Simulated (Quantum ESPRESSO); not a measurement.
# Several settings converged on SnO₂ (Cmm2, 6 atoms in the cell)

```
CELL_PARAMETERS angstrom
      3.34163     3.34163     0.00000
     -3.34163     3.34163     0.00000
      0.00000     0.00000     3.18043
ATOMIC_POSITIONS crystal
  Sn 0.00000 0.00000 0.01572
  Sn 0.50000 0.50000 0.50000
  O  0.30700 0.30700 0.00000
  O  0.80700 0.19300 0.50000
  O  0.19300 0.80700 0.50000
  O  0.69300 0.69300 0.00000
```

Base method: PBE, GBRV 1.5 ultrasoft (PBE) pseudopotentials (plane waves; Quantum ESPRESSO).

Base settings: ecutwfc = 40 Ry; ecutrho = 200 Ry; occupations = smearing; smearing = fermi-dirac; degauss = 0.000734986 Ry; potentials = {Sn: sn_pbe_v1.4.uspp.F.UPF, O: o_pbe_v1.2.uspp.F.UPF}; K_POINTS = automatic 2 2 3 0 0 0; conv_thr = 1e-10 Ry; mixing_beta = 0.7.

The count of work is k-points × plane waves × bands × iterations; it is no time. Core times come from one kind of shared machine, to one figure; runs under 30 s give none.

**The cutoff for other potential files**

Level: DFT, PBE, plane waves, PseudoDojo stringent norm-conserving (PBE) pseudopotentials.

In this ladder: ecutrho = default; pseudopotentials = {Sn: Sn.upf, O: O.upf}.

The second cell is the first with its lattice scaled by 0.98.

The mesh stays at the base's, so the ladder's end is converged at best in this setting alone.

Only quantities that move along the ladder and can be compared are tabulated; the gap is left out on so coarse a mesh.

```tsv
ecutwfc	free energy less the last step's (meV/atom)	energy of the compressed cell less the first (meV/atom)	pressure (GPa)	largest difference of a force vector from the last step's (eV/Å)	count of work / last	core time / last (rough)
47 Ry	6741.27	166.10	-323.73	0.383	0.12	–
58 Ry	1626.07	113.63	-105.84	0.098	0.16	–
74 Ry	128.01	91.90	-3.15	0.014	0.21	0.2
89 Ry	5.46	89.24	11.63	0.001	0.28	0.3
105 Ry	0.96	89.43	12.60	0.000	0.39	0.3
126 Ry	0.63	89.43	12.61	0.000	0.51	0.3
158 Ry	0.32	89.42	12.60	0.000	0.65	0.6
210 Ry	0.00	89.41	12.59	0.000	1.0	1
```

Coarsest ecutwfc that holds the free energy within 2 meV/atom of the last step, with all finer ones: 105 Ry, at 0.39 of the last step's count of work and about 0.3 of the last step's time; the step before is off by 5.5 meV/atom.

Coarsest ecutwfc that holds the energy of the compressed cell less the first within 0.5 meV/atom of the last step, with all finer ones: 89 Ry, at 0.28 of the last step's count of work and about 0.3 of the last step's time; the step before is off by 2.5 meV/atom.

Coarsest ecutwfc that holds the forces within 0.005 eV/Å of the last step, with all finer ones: 89 Ry, at 0.28 of the last step's count of work and about 0.3 of the last step's time; the step before is off by 0.014 eV/Å.

The energy difference between the two cells stays within 1 meV/atom of the last step's from 89 Ry on, the total only from 105 Ry on: much of the error is common to both cells and cancels.

At the lowest cutoff the pressure lies 336 GPa under the last step's, the usual sign of Pulay stress in an incomplete plane-wave basis.

**The density cutoff**

The second cell is the first with its lattice scaled by 0.98.

The mesh stays at the base's, so the ladder's end is converged at best in this setting alone.

Only quantities that move along the ladder and can be compared are tabulated; the gap is left out on so coarse a mesh.

```csv
ecutrho,free energy less the last step's (meV/atom),energy of the compressed cell less the first (meV/atom),pressure (GPa),largest difference of a force vector from the last step's (eV/Å),core time / last (rough)
80 Ry,-231.33,92.92,29.55,0.232,–
120 Ry,-2.02,92.69,13.35,0.008,–
160 Ry,0.13,92.13,13.04,0.000,–
200 Ry,0.14,92.11,13.05,0.000,–
240 Ry,0.08,92.13,13.04,0.000,–
320 Ry,-0.01,92.13,13.04,0.000,–
400 Ry,-0.01,92.13,13.04,0.000,0.6
480 Ry,-0.03,92.13,13.05,0.000,0.7
640 Ry,0.00,92.13,13.04,0.000,1
```

Coarsest ecutrho that holds the energy of the compressed cell less the first within 0.2 meV/atom of the last step, with all finer ones: 160 Ry; the step before is off by 0.56 meV/atom.

Coarsest ecutrho that holds the forces within 0.01 eV/Å of the last step, with all finer ones: 120 Ry; the step before is off by 0.23 eV/Å.

Coarsest ecutrho that holds the pressure within 0.1 GPa of the last step, with all finer ones: 160 Ry; the step before is off by 0.31 GPa.

The energy difference between the two cells stays within 1 meV/atom of the last step's from 80 Ry on, the total only from 160 Ry on: much of the error is common to both cells and cancels.

On the base run: the starting cell has typed, rounded lattice constants, without a prior relaxation at this level. Its lattice was rescaled by up to half a per cent. One atom was moved a little off its site on purpose. In the base run, with a pressure of about 13 GPa the cell is away from its equilibrium volume at this level. In the base run, forces exceed 1 eV/Å.
